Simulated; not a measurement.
Functionals compared on a constructed model of the (111)A surface of zinc-blende InP, In-terminated, 2x2 P adatom at H3 (bottom of the slab: 3 H on 4 bottom sites), in the program (plane waves, PAW). The structure was relaxed with PBE; the other rows are single points on it. Cutoff 420 eV (500 eV for r2SCAN).

Set-up: 36 atoms, 13.5 Å thick at the start with caps and adatoms (thin: gaps and levels are the slab's own); mesh 3x3x1; 0.025 eV smearing; dipole correction on; 8 atoms held, the rest relaxed; start symmetry kept, larger cells not searched; no spin, no spin-orbit, no U. In PBE it is, or lies within 0.01 eV a 1x1 cell of, the lowest of the 3 structures of its composition computed so far; subsurface sites and larger cells were not tried. These notes are the PBE run's.

```
functional  gap of the slab on its k-mesh (eV)  highest filled level below the top vacuum level (eV)         rough cost of the single point
----------  ----------------------------------  ----------------------------------------------------  -------------------------------------
PBE                                       0.35                                                  5.06                                      –
r2SCAN                                       ?                                                     ?  about 9 core-minutes (a rough figure)
```

**Question.** Complete the blanks.

**Answer.** 
- r2SCAN, gap of the slab on its k-mesh (eV): 0.57
- r2SCAN, highest filled level below the top vacuum level (eV): 5.24

The program is a code for electronic structure.
